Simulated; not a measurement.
S vacancy (V_S) in MgS (Fm-3m): one set of geometries, relaxed with PBE, evaluated (PAW, plane waves to 420 eV, 500 eV under r2SCAN) with PBE, r2SCAN.

Set-up: 64-site cell; 2×2×2 shifted k-points; start: the S site; charged states image-corrected; not converged in cell size.

| quantity | PBE | r2SCAN |
|---|---|---|
| host gap (eV) | 2.76 | 3.43 |
| ε(+2/+1) above the VBM (eV) | 1.48 | 1.72 |
| ε(+1/0) above the VBM (eV) | 1.88 | 2.27 |
| neutral formation energy against S8 molecule in a box (eV) | 4.18 | 4.89 |

PBE narrows the gap by 0.67 eV against r2SCAN, the highest level run, and puts the levels shown 0.32 eV lower above the valence-band maximum on average (from the rounded values).

The program is a code for electronic structure.
